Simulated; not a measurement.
A calculation on MoGe₂ (I4/mmm, No. 139, 3 atoms in the cell; start mp-10201) returned lattice constant a 3.336 Å, lattice parameter c 8.289 Å, equilibrium volume per atom 15.38 Å³/atom.

Which level of theory produced these numbers?
A. PBE-D4
B. PBE
C. PBEsol
D. LDA

B, PBE

The others give: LDA 3.276 Å, 8.131 Å, 14.54 Å³/atom; PBE-D4 3.303 Å, 8.205 Å, 14.92 Å³/atom; PBEsol 3.297 Å, 8.189 Å, 14.84 Å³/atom.

Unless a cell is named, each level is at its own relaxed cell (LDA 14.54, PBE 15.38, PBE-D4 14.92, PBEsol 14.84 Å³/atom).

Caveats: the relaxation could not lower the start's symmetry, so the cell can be a saddle point above a distorted one (LDA, PBE-D4, PBEsol, PBE). The program's density-functional and Hartree–Fock values are scalar-relativistic unless marked +SOC, with PAW data made under PBE.

A start named mp-… is a Materials Project structure, which need not be a measured phase.
